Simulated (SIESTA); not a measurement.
# SIESTA run on α-Ga (4 atoms in the cell, Cm with one atom displaced): self-consistent single point

Method: SIESTA with GGA PBEsol, numerical atomic orbitals TZP, PseudoDojo PBEsol standard norm-conserving potentials (rewritten from UPF to PSML).

This input was run:

```
# files in the folder: Ga.psml (PseudoDojo PBEsol standard)
SystemName  Ga
SystemLabel siesta

NumberOfAtoms                4
NumberOfSpecies              1
%block ChemicalSpeciesLabel
  1 31 Ga
%endblock ChemicalSpeciesLabel
LatticeConstant              1.0 Ang
%block LatticeVectors
     2.248700000   -3.810850000   -0.000000000
     2.248700000    3.810850000    0.000000000
     0.000000000    0.000000000    4.507350000
%endblock LatticeVectors
AtomicCoordinatesFormat      ScaledCartesian
%block AtomicCoordinatesAndAtomicSpecies
     2.248700000    2.630248670    4.192254684  1
     2.248700000    1.180601330    1.888579650  1
     2.248700000   -1.180601330    2.618770350  1
     2.248700000   -2.630248670    0.365095350  1
%endblock AtomicCoordinatesAndAtomicSpecies

XC.functional                GGA
XC.authors                   PBEsol
PAO.BasisSize                TZP
PAO.EnergyShift              0.01 Ry
MeshCutoff                   400 Ry
%block kgrid.MonkhorstPack
    3   0   0  0.0
    0   3   0  0.0
    0   0   3  0.0
%endblock kgrid.MonkhorstPack
OccupationFunction           MP
OccupationMPOrder            0
ElectronicTemperature        1160.45 K

MaxSCFIterations             150
SCF.Mixer.Method             Pulay
SCF.Mixer.Weight             0.25
SCF.Mixer.History            8
SCF.DM.Tolerance             1.0E-04
Diag.ParallelOverK           true
WriteForces                  true
```

The program printed (abridged):

```
reinit: Reading from file input.fdf

reinit: System Name: Ga
reinit: System Label: siesta

coor:   Atomic-coordinates input format  =     Cartesian coordinates
coor:                                          (in units of alat)

siesta: Atomic coordinates (Bohr) and species
siesta:      4.24943   4.97045   7.92221  1        1
siesta:      4.24943   2.23101   3.56890  1        2
siesta:      4.24943  -2.23101   4.94876  1        3
siesta:      4.24943  -4.97045   0.68993  1        4

siesta: System type = bulk

initatomlists: Number of atoms, orbitals, and projectors:      4    88    72

siesta: ******************** Simulation parameters ****************************
redata: Spin configuration                          = none
redata: Time-Reversal Symmetry                      = T
redata: Number of Atomic Species                    =        1
redata: Mesh Cutoff                                 =   400.0000 Ry
redata: Net charge of the system                    =     0.0000 |e|
redata: Min. number of SCF Iter                     =        0
redata: Max. number of SCF Iter                     =      150
redata: SCF convergence failure will abort job
redata: SCF mix quantity                            = Hamiltonian
redata: Mix DM or H after convergence               =   F
redata: Recompute H after scf cycle                 =   F
redata: Mix DM in first SCF step                    =   T
redata: No kicks to SCF
redata: DM Mixing Weight for Kicks                  =     0.5000
redata: Require Harris convergence for SCF          =   F
redata: Harris energy tolerance for SCF             =     0.000100 eV
redata: Require DM convergence for SCF              =   T
redata: DM tolerance for SCF                        =     0.000100
redata: Require EDM convergence for SCF             =   F
redata: EDM tolerance for SCF                       =     0.001000 eV
redata: Require H convergence for SCF               =   T
redata: Hamiltonian tolerance for SCF               =     0.001000 eV
redata: Require (free) Energy convergence for SCF   =   F
redata: (free) Energy tolerance for SCF             =     0.000100 eV
redata: Using DFT-D3 dispersion                     =   F
redata: Using Saved Data (generic)                  =   F
redata: Method of Calculation                       = Diagonalization
redata: Electronic Temperature                      =  1160.4500 K
redata: Number of TDED substeps                     =        3
redata: Dynamics option                             = Single-point calculation
redata: Save all siesta data in one NC              =   F
redata: ***********************************************************************

%block SCF.Mixers
  Pulay
%endblock SCF.Mixers

%block SCF.Mixer.Pulay
  # Mixing method
  method pulay
  variant stable

  # Mixing options
  weight 0.2500
  weight.linear 0.2500
  history 8
%endblock SCF.Mixer.Pulay

DM_history_depth set to one: no extrapolation allowed by default for geometry relaxation
Size of DM history Fstack: 1
Total number of electrons:    52.000000
Total ionic charge:    52.000000

* ProcessorY, Blocksize:    1  64

* Orbital distribution balance (max,min):    88    88

 Kpoints in:           18 . Kpoints trimmed:           14

siesta: k-grid: Number of k-points = 14
siesta: k-points from Monkhorst-Pack grid
siesta: k-cutoff (effective) =     6.637 Ang
siesta: k-point supercell and displacements
siesta: k-grid:     3     0     0      0.000
siesta: k-grid:     0     3     0      0.000
siesta: k-grid:     0     0     3      0.000

diag: Algorithm                                     = D&C
diag: Parallel over k                               =   F
diag: Use parallel 2D distribution                  =   F
diag: Parallel block-size                           = 64
diag: Parallel distribution                         =     1 x     1
diag: Used triangular part                          = Lower
diag: Absolute tolerance                            =  0.100E-15
diag: Orthogonalization factor                      =  0.100E-05
diag: Memory factor                                 =  1.0000

superc: Internal auxiliary supercell:     7 x     7 x     5  =     245
superc: Number of atoms, orbitals, and projectors:    980  21560  17640

                        Single-point calculation

superc: Internal auxiliary supercell:     7 x     7 x     5  =     245
superc: Number of atoms, orbitals, and projectors:    980  21560  17640

outcell: Unit cell vectors (Ang):
        2.248700   -3.810850   -0.000000
        2.248700    3.810850    0.000000
        0.000000    0.000000    4.507350

outcell: Cell vector modules (Ang)   :    4.424842    4.424842    4.507350
outcell: Cell angles (23,13,12) (deg):     90.0000     90.0000    118.9121
outcell: Cell volume (Ang**3)        :     77.2511
new_DM -- step:     1
Initializing Density Matrix...

Attempting to read DM from file... Failed...
DM filled with atomic data:

InitMesh: MESH = 48 x 48 x 60 = 138240
InitMesh: Mesh cutoff (required, used) =   400.000   424.437 Ry

stepf: Methfessel-Paxton step function
       Using Hermite-Gauss polynomials of order  0

        iscf     Eharris(eV)        E_KS(eV)     FreeEng(eV)     dDmax    Ef(eV) dHmax(eV)
   scf:    1    -8301.726881    -8306.683876    -8306.684444  1.145258 -3.898650  3.443450
   scf:    2    -8307.323731    -8307.015270    -8307.017388  0.190363 -4.040426  2.206173
   scf:    3    -8307.384122    -8307.228583    -8307.235459  0.257592 -4.275065  0.141550
   scf:    4    -8307.232682    -8307.231218    -8307.237362  0.027628 -4.291256  0.061752
   scf:    5    -8307.231406    -8307.231348    -8307.237559  0.007681 -4.282504  0.012816
   scf:    6    -8307.231366    -8307.231359    -8307.237582  0.003255 -4.280547  0.005050
   scf:    7    -8307.231321    -8307.231340    -8307.237586  0.000355 -4.279098  0.000497
   scf:    8    -8307.231337    -8307.231339    -8307.237586  0.000046 -4.279057  0.000068

SCF Convergence by DM+H criterion
max |DM_out - DM_in|         :     0.0000460788
max |H_out - H_in|      (eV) :     0.0000675690
SCF cycle converged after 8 iterations

Using DM_out to compute the final energy and forces

siesta: E_KS(eV) =            -8307.2313

siesta: E_KS - E_eggbox =     -8307.2313

siesta: Atomic forces (eV/Ang):
     1    0.000000   -0.201568   -0.117584
     2    0.000000    0.127057    0.110280
     3    0.000000   -0.140559   -0.022852
     4   -0.000000    0.215711    0.027842
   Tot    0.000000    0.000641   -0.002314
   Max    0.215711
   Res    0.111932    sqrt( Sum f_i^2 / 3N )
   Max    0.215711    constrained

Stress tensor Voigt[x,y,z,yz,xz,xy] (kbar):        3.06      -22.37       29.88        1.82        0.00       -0.00
(Free)E + p*V (eV/cell)    -8307.4074
Target enthalpy (eV/cell)    -8307.2376

siesta: Program's energy decomposition (eV):
siesta: Ebs     =      -865.454892
siesta: Eions   =      9038.608659
siesta: Ena     =       272.886378
siesta: Ekin    =      6800.104472
siesta: Enl     =     -4124.893796
siesta: Eso     =         0.000000
siesta: Edftu   =         0.000000
siesta: DEna    =        34.641581
siesta: DUscf   =         1.266137
siesta: DUext   =         0.000000
siesta: Ex      =     -2123.196557
siesta: Ec      =      -129.430896
siesta: Exc     =     -2252.627453
siesta: Eharris =     -8307.231337
siesta: Etot    =     -8307.231339
siesta: FreeEng =     -8307.237586

siesta: Atomic forces (eV/Ang):
siesta:      1    0.000000   -0.201568   -0.117584
siesta:      2    0.000000    0.127057    0.110280
siesta:      3    0.000000   -0.140559   -0.022852
siesta:      4   -0.000000    0.215711    0.027842
siesta: ----------------------------------------
siesta:    Tot    0.000000    0.000641   -0.002314

siesta: Stress tensor (static) (eV/Ang**3):
siesta:     0.001909   -0.000000    0.000000
siesta:    -0.000000   -0.013965    0.001134
siesta:     0.000000    0.001134    0.018651

siesta: Cell volume =         77.251097 Ang**3

siesta: Pressure (static):
siesta:                Solid            Molecule  Units
siesta:          -0.00002395          0.00002825  Ry/Bohr**3
siesta:          -0.00219863          0.00259399  eV/Ang**3
siesta:          -3.52258784          4.15603174  kBar
```

The run converged in 8 iterations.

The starting cell has typed, rounded lattice constants, without a prior relaxation at this level. Its lattice was rescaled by up to half a per cent. One atom was moved a little off its site on purpose. Values carry the incompleteness of an atom-centred basis. The 3 × 3 × 3 k-mesh is coarse for a metal, so the forces and stress shouldn't be taken as converged.

Cost on one core of a shared machine: roughly 60 s.
